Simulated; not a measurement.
Polymorphs of AlN, PBE with spin-orbit coupling, rigid bands; geometry: cell and atoms relaxed with PBEsol.
- P6_3mc, primitive cell of 4: a = b = 3.114 Å, c = 4.984 Å, α = β = 90.00°, γ = 120.00°
- F-43m, primitive cell of 2: a = 3.0955 Å, b = 3.0955 Å, c = 3.0955 Å, α = 60.00°, β = 60.00°, γ = 60.00°

| Space group | volume per atom (Å³) | band gap | electron conductivity mass | hole conductivity mass | Seebeck coefficient, n-type 1e19 cm⁻³ |
|---|---|---|---|---|---|
| P6_3mc | 10.5 | ___ | 0.31 mₑ | 1.02 mₑ | -157 μV/K |
| F-43m | 10.5 | 3.32 eV | 0.38 mₑ | ___ | -270 μV/K |

Q: What belongs in the gaps?

A: 
- P6_3mc, band gap: 4.17 eV
- F-43m, hole conductivity mass: 1.46 mₑ

Masses are for dilute carriers at 300 K, harmonic means over directions unless an axis is named. Seebeck coefficients are for the stated density at 300 K, with one relaxation time for all states and whether or not that doping can be reached.

AlN (F-43m) is not the form stable at room temperature and pressure; it is a metastable, high-pressure, high- or low-temperature or hypothetical form.
